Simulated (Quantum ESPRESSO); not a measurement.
A self-consistent single point of Pt₃Pb (Pm-3m, 4 atoms in the cell) with Quantum ESPRESSO

Level of theory: PBEsol, GBRV 1.5 ultrasoft (PBESOL) pseudopotentials (plane waves; Quantum ESPRESSO 7.5).

Input:

```fortran
&control
  calculation = 'scf'
  prefix = 'scf'
  outdir = './out'
  pseudo_dir = './'
  verbosity = 'high'
  tprnfor = .true.
  tstress = .true.
/
&system
  ibrav = 1
  A = 4.0385220000
  nat = 4
  ntyp = 2
  ecutwfc = 40
  ecutrho = 320
  occupations = 'smearing'
  smearing = 'mp'
  degauss = 0.0036749
/
&electrons
  conv_thr = 1.0d-10
/
ATOMIC_SPECIES
Pt   195.0840  pt_pbesol_v1.4.uspp.F.UPF
Pb   207.2000  pb_pbesol_v1.uspp.F.UPF
ATOMIC_POSITIONS crystal
Pt    0.0000000000    0.5000000000    0.5000000000
Pt    0.5000000000    0.0000000000    0.5000000000
Pt    0.5000000000    0.5000000000    0.0000000000
Pb    0.0000000000    0.0000000000    0.0000000000
K_POINTS automatic
8 8 8  1 1 1
```

Log, with long lists cut:

```
     G-vector sticks info
     --------------------
     sticks:   dense  smooth     PW     G-vecs:    dense   smooth      PW
     Sum        1481     749    221                43003    15275    2517

     bravais-lattice index     =            1
     lattice parameter (alat)  =       7.6317  a.u.
     unit-cell volume          =     444.4920 (a.u.)^3
     number of atoms/cell      =            4
     number of atomic types    =            2
     number of electrons       =        62.00
     number of Kohn-Sham states=           37
     kinetic-energy cutoff     =      40.0000  Ry
     charge density cutoff     =     320.0000  Ry
     scf convergence threshold =      1.0E-10
     mixing beta               =       0.7000
     number of iterations used =            8  plain     mixing
     Exchange-correlation= SLA  PW   PSX  PSC
                           (   1   4  10   8   0   0   0)

     crystal axes: (cart. coord. in units of alat)
               a(1) = (   1.000000   0.000000   0.000000 )
               a(2) = (   0.000000   1.000000   0.000000 )
               a(3) = (   0.000000   0.000000   1.000000 )

     reciprocal axes: (cart. coord. in units 2 pi/alat)
               b(1) = (  1.000000  0.000000  0.000000 )
               b(2) = (  0.000000  1.000000  0.000000 )
               b(3) = (  0.000000  0.000000  1.000000 )

     ./pt_pbesol_v1.4.uspp.F.UPF
     Pseudo is Ultrasoft + core correction, Zval = 16.0
     Using radial grid of  985 points,  6 beta functions with:
     Q(r) pseudized with  8 coefficients,  rinner =    1.300   1.300   1.300
                                                       1.300   1.300

     ./pb_pbesol_v1.uspp.F.UPF
     Pseudo is Ultrasoft + core correction, Zval = 14.0
     Using radial grid of  899 points,  6 beta functions with:
     Q(r) pseudized with  6 coefficients,  rinner =    1.000   1.000   1.000
   [... lines left out ...]
         3        Pt     tau(   3) = (   0.5000000   0.5000000   0.0000000  )
         4        Pb     tau(   4) = (   0.0000000   0.0000000   0.0000000  )

   Crystallographic axes

     site n.     atom                  positions (cryst. coord.)
         1        Pt     tau(   1) = (  0.0000000  0.5000000  0.5000000  )
         2        Pt     tau(   2) = (  0.5000000  0.0000000  0.5000000  )
         3        Pt     tau(   3) = (  0.5000000  0.5000000  0.0000000  )
         4        Pb     tau(   4) = (  0.0000000  0.0000000  0.0000000  )

     number of k points=    20  Methfessel-Paxton smearing, width (Ry)=  0.0037
                       cart. coord. in units 2pi/alat
        k(    1) = (   0.0625000   0.0625000   0.0625000), wk =   0.0312500
        k(    2) = (   0.0625000   0.0625000   0.1875000), wk =   0.0937500
        k(    3) = (   0.0625000   0.0625000   0.3125000), wk =   0.0937500
   [... 17 lines left out ...]

     Dense  grid:    43003 G-vectors     FFT dimensions: (  45,  45,  45)

     Smooth grid:    15275 G-vectors     FFT dimensions: (  32,  32,  32)

     Initial potential from superposition of free atoms

     starting charge      60.4979, renormalised to      62.0000

     negative rho (up, down):  5.736E-01 0.000E+00
     Self-consistent Calculation

     iteration #  1     ecut=    40.00 Ry     beta= 0.70
     Davidson diagonalization with overlap

---- Real-time Memory Report at c_bands before calling an iterative solver
           174 MiB given to the printing process from OS
            52 MiB allocation reported by mallinfo(arena+hblkhd)
------------------
     ethr =  1.00E-02,  avg # of iterations =  2.0

     negative rho (up, down):  5.253E-01 0.000E+00

     total energy              =    -794.56859154 Ry
     estimated scf accuracy    <       2.32109593 Ry

     iteration #  2     ecut=    40.00 Ry     beta= 0.70
     Davidson diagonalization with overlap

---- Real-time Memory Report at c_bands before calling an iterative solver
           205 MiB given to the printing process from OS
            64 MiB allocation reported by mallinfo(arena+hblkhd)
------------------
     ethr =  3.74E-03,  avg # of iterations =  2.0

     negative rho (up, down):  5.412E-01 0.000E+00

     total energy              =    -795.09746854 Ry
   [... lines left out ...]

   [... 4 blocks of this kind left out ...]

     iteration #  8     ecut=    40.00 Ry     beta= 0.70
     Davidson diagonalization with overlap

---- Real-time Memory Report at c_bands before calling an iterative solver
           208 MiB given to the printing process from OS
            67 MiB allocation reported by mallinfo(arena+hblkhd)
------------------
     ethr =  1.99E-11,  avg # of iterations =  5.7

     negative rho (up, down):  5.417E-01 0.000E+00

     total energy              =    -795.56922772 Ry
     estimated scf accuracy    <          1.8E-10 Ry

     iteration #  9     ecut=    40.00 Ry     beta= 0.70
     Davidson diagonalization with overlap

---- Real-time Memory Report at c_bands before calling an iterative solver
           209 MiB given to the printing process from OS
            68 MiB allocation reported by mallinfo(arena+hblkhd)
------------------
     c_bands:  1 eigenvalues not converged
     ethr =  2.90E-13,  avg # of iterations =  5.8

     negative rho (up, down):  5.417E-01 0.000E+00
     End of self-consistent calculation

          k = 0.0625 0.0625 0.0625 (  1893 PWs)   bands (ev):

   -31.7061 -31.6986 -31.6986 -31.5890 -31.5890 -31.5833 -31.4707 -31.4612
   -31.4612   3.6818   3.6818   3.7364   3.7364   3.7372   8.5585  14.0978
    15.6466  15.7219  15.7219  15.7425  15.7425  18.1195  18.5268  18.5268
    19.5961  19.5961  19.9169  19.9169  19.9992  20.5048  21.0881  21.4352
    21.4352  23.3850  27.1420  27.1420  28.7276

     occupation numbers
     1.0000   1.0000   1.0000   1.0000   1.0000   1.0000   1.0000   1.0000
     1.0000   1.0000   1.0000   1.0000   1.0000   1.0000   1.0000   1.0000
     1.0000   1.0000   1.0000   1.0000   1.0000   1.0000   1.0000   1.0000
     1.0000   1.0000   1.0000   1.0000   1.0000   1.0000  -0.0095  -0.0000
    -0.0000  -0.0000  -0.0000  -0.0000  -0.0000

          k = 0.0625 0.0625 0.1875 (  1898 PWs)   bands (ev):

   -31.7008 -31.6894 -31.6799 -31.5961 -31.5912 -31.5797 -31.4908 -31.4679
   -31.4648   3.6943   3.7146   3.7396   3.7487   3.7488   8.8850  14.2482
    15.3585  15.6337  15.8178  15.8781  15.9801  17.5836  17.9689  18.3816
    18.7130  19.5347  19.6119  19.7863  19.8941  20.2224  21.0267  21.9476
    22.1982  23.8588  26.9287  27.5808  28.6149

     occupation numbers
     1.0000   1.0000   1.0000   1.0000   1.0000   1.0000   1.0000   1.0000
     1.0000   1.0000   1.0000   1.0000   1.0000   1.0000   1.0000   1.0000
     1.0000   1.0000   1.0000   1.0000   1.0000   1.0000   1.0000   1.0000
     1.0000   1.0000   1.0000   1.0000   1.0000   1.0000   0.7691  -0.0000
    -0.0000  -0.0000  -0.0000  -0.0000  -0.0000

   [... 18 blocks of this kind left out ...]

     the Fermi energy is    21.0436 ev

!    total energy              =    -795.56922772 Ry
     estimated scf accuracy    <          3.1E-12 Ry
     smearing contrib. (-TS)   =      -0.00003455 Ry
     internal energy E=F+TS    =    -795.56919318 Ry

     The total energy is F=E-TS. E is the sum of the following terms:
     one-electron contribution =     -81.67754465 Ry
     hartree contribution      =      97.80053969 Ry
     xc contribution           =    -233.47023563 Ry
     ewald contribution        =    -578.22195259 Ry

     convergence has been achieved in   9 iterations

     negative rho (up, down):  5.417E-01 0.000E+00

     Forces acting on atoms (cartesian axes, Ry/au):

     atom    1 type  1   force =     0.00000000    0.00000000    0.00000000
   [... zero for the other atoms too ...]

     Total force =     0.000000     Total SCF correction =     0.000000

     negative rho (up, down):  5.417E-01 0.000E+00
          total   stress  (Ry/bohr**3)                   (kbar)     P=       33.90
   0.00023042   0.00000000   0.00000000           33.90        0.00        0.00
   0.00000000   0.00023042   0.00000000            0.00       33.90        0.00
   0.00000000   0.00000000   0.00023042            0.00        0.00       33.90

   JOB DONE.
```

The run converged in 9 iterations.

The starting cell comes from a database of published, mostly measured structures (it also holds non-ambient and calculated ones), without a prior relaxation at this level. Its lattice was rescaled by a random factor within 2.5 % of one. Spin-orbit coupling is off. Spin polarisation is off. With a pressure of about 3 GPa the cell is away from its equilibrium volume at this level.
